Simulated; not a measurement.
Subject: the surface energy of the SnO2(110) slab, the mean of its two faces. Reaction: 6 SnO2 (rutile) → cell A.

Cell A: a slab of SnO2 (rutile, P4₂/mnm) cut along (110), 18 atoms, rectangular cell of 3.24 × 6.83 Å (22.1 Å²), symmetry Pmmm, 9.5 Å thick under 16 Å of vacuum, in-plane vectors held at the crystal's; planes from bottom to top: (O | Sn2O2 | O) × 3; all atoms within 0.5 Å of the crystal's sites, so no reconstruction; spin state with PBE: run without spin, k-point mesh 9×5×1.
```xyz
18
Lattice="3.2383 0.0000 0.0000 0.0000 6.8266 0.0000 0.0000 0.0000 25.4757" Properties=species:S:1:pos:R:3 pbc="T T T"
Sn     1.6191     1.7066     9.1838
Sn     0.0000     5.1199     9.3969
O      1.6191     3.8577     9.1363
O      1.6191     6.3822     9.1363
O      0.0000     1.7066     7.9945
O      0.0000     1.7066    10.6509
Sn     1.6191     5.1199    12.7379
Sn     0.0000     1.7066    12.7379
O      1.6191     0.3533    12.7379
O      1.6191     3.0600    12.7379
O      0.0000     5.1199    11.4180
O      0.0000     5.1199    14.0577
Sn     1.6191     1.7066    16.2920
Sn     0.0000     5.1199    16.0788
O      1.6191     3.8577    16.3394
O      1.6191     6.3822    16.3394
O      0.0000     1.7066    14.8248
O      0.0000     1.7066    17.4812
```

Reference: SnO2 (rutile, P4₂/mnm), 6 atoms in the cell, a perfect crystal on lattice vectors that match the other cells', k-point mesh 9×5×9 on the run's own vectors.

Computed with an electronic-structure code (plane waves, PAW), the program's default PAW set, cutoff 420 eV. The structures are at rest with PBE, within the held lattices; other levels are single points on them. HSE06 runs on coarser k-point meshes, mended by the PBE difference between the two meshes. Neutral cells; Fermi-Dirac smearing of at most 0.05 eV in the solids, energies taken to zero width. The lattices are those relaxed with PBE, so at other levels the solids can be strained, which adds to the spread. A dispersion term (D3(BJ), or D4 for r2SCAN) was computed beside these levels and is taken off wherever the name lacks it. No zero-point or thermal terms. The structures are the rest points that the relaxations reached, not proven lowest. The runs are scalar-relativistic, without spin-orbit coupling. No correction for cell size.

Estimate the value that HSE06 returns for this input.

1.26 J/m², for 6 SnO2 (rutile) → cell A.

List the value at the remaining levels and say how far they part.


| Functional | value (J/m²) | less HSE06 |
|---|---|---|
| PBE | 1.02 | -0.24 |

The levels span 0.24 J/m², from PBE (1.02) to HSE06 (1.26).

The program is an electronic-structure code.
